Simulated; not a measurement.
Terminations of the (111)B surface of zinc-blende InAs (As plane on top), measured from the surface '2x2 with 3 H on 4 top atoms'. Atoms come from or go to: Al: fcc Al, As: rhombohedral As, H: ½ H2(g), In: tetragonal indium, Mg: hcp Mg, N: ½ N2(g). ΔE is the energy of forming the row's surface from that one (negative: more stable at these reservoirs); the vacuum level's shift is aligned on the shared bottom. No zero-point or thermal terms. These are constructed structures in small cells; real faces may alloy, dewet or reconstruct in larger ones, and not all known structures of the face are among them. Slabs of about 15 Å with all that they carry, Fermi-Dirac smearing of 0.025 eV. Bottom of the slabs: H caps. Relaxed from the named starts with such symmetry as they have, on meshes of like density; energies extrapolated to zero smearing; no spin-orbit coupling, no U. Spin-polarised runs, if any, are marked in brackets, and their order is one that fits the cell; the others ran without spin. Where a second, spin-polarised start was run, the lower counts. A dash marks a value that is undefined for that row (no clear gap, or no work function of a gapped slab) or was not read reliably on its mesh.

The numbers are results of PBE (plane waves to 420 eV, PAW), not measurements.

```tsv
surface	atoms added per 1x1	ΔE per 1x1 (eV)	slab gap (eV)	shift of the vacuum level (eV)	work function (eV)
In trimer, 2x2 (3 In–In bonds formed; 3 In–In bonds broke)	-0.75 H, +0.75 In	0.23	0.60	-0.54	–
2x2 In adatom at H3	-0.75 H, +0.25 In	0.30	–	-0.11	–
2x2 Mg adatom at T4 (3 As–Mg bonds formed) [spin start, no net moment]	-0.75 H, +0.25 Mg	0.29	–	-0.22	4.52
H on every top atom [spin start, no net moment]	+0.25 H	0.16	–	-1.15	2.72
2x2 with 1 H on 4 top atoms [spin, 1.5 μB a cell]	-0.5 H	[?]	–	0.61	5.32
2x2 with 3 H on 4 top atoms	none	0.00	0.32	0.00	–
2x2 In adatom at T4	-0.75 H, +0.25 In	0.34	–	-0.07	–
NH2 on every top atom [spin start, no net moment]	+1.25 H, +1 N	-0.14	–	-1.21	2.66
2x2 Al adatom at T4 (3 Al–As bonds formed)	+0.25 Al, -0.75 H	0.36	–	0.11	–
relaxed from the ideal As-terminated 1x1 (like top atoms buckled by 0.7 Å) [spin, 3.0 μB a cell]	-0.75 H	0.64	–	0.43	5.04
2x2 As vacancy	-0.25 As, -0.75 H	0.48	–	0.77	–
2x2 As adatom at T4 (3 As–As bonds formed)	+0.25 As, -0.75 H	0.43	–	0.24	–
```

Task: What belongs in the gaps?

Result: 
- 2x2 with 1 H on 4 top atoms [spin, 1.5 μB a cell], ΔE per 1x1 (eV): 0.46
